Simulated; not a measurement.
End structure of the (0001) surface of wurtzite ZnO (in the relaxation 1 N–Zn bonds formed), Zn-terminated, 2x2 with 2 NH2 on 4 top atoms (bottom of the slab: 2 H on 4 bottom sites):

```
CELL_PARAMETERS angstrom
      6.55898     0.00000     0.00000
     -3.27949     5.68024     0.00000
      0.00000     0.00000    31.00000
ATOMIC_POSITIONS crystal
  O  0.33507 0.16495 0.29579
  O  0.83629 0.16358 0.29507
  O  0.33642 0.66372 0.29507
  O  0.83512 0.66490 0.29577
  Zn 0.15623 0.34378 0.31493
  Zn 0.67985 0.32028 0.31685
  Zn 0.17976 0.82019 0.31685
  Zn 0.65634 0.84367 0.31509
  O  0.16667 0.33333 0.38042
  O  0.66667 0.33333 0.38042
  O  0.16667 0.83333 0.38042
  O  0.66667 0.83333 0.38042
  Zn 0.33333 0.16667 0.40107
  Zn 0.83333 0.16667 0.40107
  Zn 0.33333 0.66667 0.40107
  Zn 0.83333 0.66667 0.40107
  O  0.33408 0.16611 0.46537
  O  0.83024 0.16301 0.46559
  O  0.33718 0.66995 0.46559
  O  0.83383 0.66633 0.46542
  Zn 0.16587 0.33430 0.48503
  Zn 0.66770 0.33373 0.48665
  Zn 0.16644 0.83247 0.48665
  Zn 0.66870 0.83150 0.48818
  O  0.16311 0.33719 0.54879
  O  0.66809 0.33448 0.55093
  O  0.16577 0.83220 0.55092
  O  0.67218 0.82815 0.55360
  Zn 0.32955 0.17071 0.57022
  Zn 0.83694 0.17107 0.57186
  Zn 0.32925 0.66342 0.57185
  Zn 0.84167 0.65864 0.57510
  O  0.31751 0.18278 0.63196
  O  0.82795 0.16369 0.63636
  O  0.33670 0.67254 0.63632
  O  0.84523 0.65507 0.64343
  Zn 0.16065 0.33970 0.66227
  Zn 0.63778 0.30180 0.66172
  Zn 0.19841 0.86241 0.66175
  Zn 0.67428 0.82610 0.64446
  H  0.33662 0.16341 0.26445
  H  0.83653 0.66349 0.26442
  N  0.16678 0.33407 0.72453
  H  0.25090 0.49759 0.73831
  H  0.00347 0.25152 0.73841
  N  0.42793 0.07246 0.70802
  H  0.49335 0.00690 0.73060
  H  0.34760 0.15249 0.72425
```

Slab: 48 atoms, 14.8 Å thick at the start with caps and adatoms; k 4x4x1, smearing 0.025 eV, dipole-corrected; 8 atoms held, the rest relaxed; no symmetry held; no spin, no spin-orbit, no U. It is one candidate, not shown to be the stable structure of the face.

What highest filled level below the top vacuum level does PBE give?

5.09 eV

What is the computed gap of the slab on its k-mesh (PBE)?

0.43 eV
